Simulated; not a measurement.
The structure below was relaxed with PBE-D3(BJ)/PAW, without spin-orbit coupling, at P = 4.2 GPa.

Space group P6₃/mmc (No. 194); a = 2.4975 Å, b = 2.4975 Å, c = 6.0600 Å, α = 90.00°, β = 90.00°, γ = 120.00°

```
atom  site  symmetry       x       y       z
----  ----  --------  ------  ------  ------
B       2c      -6m2  0.3333  0.6667  0.2500
N       2d      -6m2  0.6667  0.3333  0.2500
```

**Question.** Write out a cell with all atoms.

**Answer.** 
```xyz
4
Lattice="2.4975 0.0000 0.0000 -1.2487 2.1629 0.0000 0.0000 0.0000 6.0600" Properties=species:S:1:pos:R:3 pbc="T T T"
B      0.0000     1.4419     1.5150
B      1.2487     0.7210     4.5450
N      0.0000     1.4419     4.5450
N      1.2487     0.7210     1.5150
```
This is the conventional cell.

Relaxations keep the symmetry of their start, so a distortion to a lower symmetry or another phase is not found.
